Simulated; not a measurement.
Structure of amorphous Si₁₈Ba₆O₄₂ (periodic cell):

```xyz
66
Lattice="9.8889 0.0996 -0.0295 0.0996 10.3019 0.1347 -0.0295 0.1347 10.5462" Properties=species:S:1:pos:R:3 pbc="T T T"
Si     3.7340     7.1058     2.0535
Si     5.6013     6.5098    10.4556
Si     3.6331     4.4708     9.4135
Si     1.0018     9.6346     6.8345
Si     1.5111     6.3980     0.1396
Si     8.3930     7.9369     7.3916
Si     3.1885    10.0445     4.5677
Si     0.0808     2.2456     6.3523
Si     4.7325     2.2956     4.9980
Si     4.7167     7.5199     4.9109
Si     8.4597     6.0576     9.9408
Si     3.1627    10.0271     1.6637
Si     2.6570     3.9735     6.4363
Si     4.7612     1.8556     0.2690
Si     1.1133     9.5694     9.8411
Si     7.7239     6.7224     4.7644
Si     8.9360     3.9299     3.7283
Si     6.6579     2.2521     2.4075
Ba     7.2190     9.4287     0.3682
Ba     9.7481     2.7866    10.1081
Ba     4.7784     9.4715     7.8421
Ba     7.6413    10.3371     4.9397
Ba     6.9021     3.9875     7.1766
Ba     1.1020     6.5230     4.2860
O      1.6650     2.6246     6.4118
O      8.5721     7.3353     8.9083
O      5.7242     1.7009     6.1228
O      1.4014     7.9559     9.9151
O      4.8109     6.1551     1.3325
O      7.3500     9.1398     7.2941
O      9.5570    10.2863    10.0741
O      5.3949     7.9281     9.7685
O      5.0928     5.2352     9.5033
O      3.9600     3.6837     5.4286
O      1.8007     5.2627     6.1922
O      9.8900     5.9137     0.2936
O      4.0469     8.6481     1.5934
O      4.3996     7.2474     6.4166
O      0.4102     4.3586     3.1841
O      8.0169     3.1741     2.5812
O      5.2985     0.9647     9.7258
O      3.9979     1.0372     1.5080
O      9.0705     2.8371     5.0109
O      2.1590    10.1520     0.3893
O      3.4370     3.9557     7.9059
O      9.9260     8.4230     6.8768
O      9.1556     2.6714     7.6575
O      6.1807     7.0610     4.3675
O      2.3905     9.9131     3.1269
O      0.0358     0.5802     6.1080
O      7.9885     5.1348     4.4088
O      2.2210     9.3990     5.7458
O      7.9347     6.6501     6.4393
O      4.6010     9.1962     4.6221
O      1.6890     9.9482     8.3018
O      2.3797     5.4223     9.8970
O      3.4778     1.2733     4.6666
O      5.9675     2.7223     0.9916
O      3.6098     3.1178    10.3343
O      2.1929     6.6865     1.6163
O      5.6342     2.5903     3.6529
O      3.7064     6.9446     3.6806
O      8.2424     4.6270     9.2885
O      7.0905     0.6977     2.3364
O      7.2225     6.2850     0.3871
O      8.6605     7.8590     4.1500
```

Level of theory: PBE, scalar-relativistic without spin-orbit coupling (plane waves to 420 eV, PAW).

It comes from a melt-quench run on a machine-learned potential (CHGNet), relaxed afterwards by DFT. O atoms were pushed apart under 1.9 Å during the dynamics, to hinder bonds among them. The hot cell started wider than the set density and was brought back towards it in steps. It is the lowest in DFT energy of 2 quenches. It is a model cell: composition and starting density were chosen by hand, and all elements were melted together. No dispersion term was used. Its density started from a set value of 3.25 and ended at 3.09 g/cm³. The quench (nominally 240 K/ps over its main leg) was far faster than any real one, so the model tends to hold more defects than a real film. Values belong to this one cell and scatter from quench to quench. Volume and shape were free in the relaxation.

Neighbours within Si-Si 2.60 Å, Si-Ba 3.59 Å, Si-O 1.92 Å, Ba-Ba 4.73 Å, Ba-O 3.00 Å, O-O 1.58 Å count as bonded. Two cations that share two anions don't count as bonded, nor two that share one unless they lie closer than Si-Si 2.38 Å, Si-Ba 3.49 Å, Ba-Ba 4.60 Å. The Ba-O limit is tight: it cuts through the first oxygen shell of Ba, so the coordination of Ba and O and the mean Ba-O length come out too low. Contacts between cations that pass these rules are no chemical bonds here. Angles at Si and Ba include those to such contacts, so the spread at Si is wider than within the SiO₄ tetrahedra.

Give the coordination numbers, mean bond lengths and angles.


```
Property                                                                                                       Value
---------------------------------  ---------------------------------------------------------------------------------
Mean coordination of Si by anions                     4.00 (18 with 4); 4 close contacts or bonds to cations besides
Mean coordination of Ba by anions  4.17 (1 with 3, 3 with 4, 2 with 5); 8 close contacts or bonds to cations besides
Mean coordination of O                                                                   2.31 (29 with 2, 13 with 3)
Mean Si-O bond                                                                  1.641 Å (spread 0.031 Å, 72 counted)
Mean Ba-O bond                                                                  2.674 Å (spread 0.126 Å, 25 counted)
Mean Si-Ba close contact                                                         3.398 Å (spread 0.061 Å, 4 counted)
Mean Ba-Ba close contact                                                         4.317 Å (spread 0.149 Å, 2 counted)
Bond angle at Si                                                                           mean 107.3°, spread 15.6°
Bond angle at Ba                                                                            mean 96.6°, spread 34.3°
Bond angle at O                                                                            mean 126.2°, spread 17.2°
```
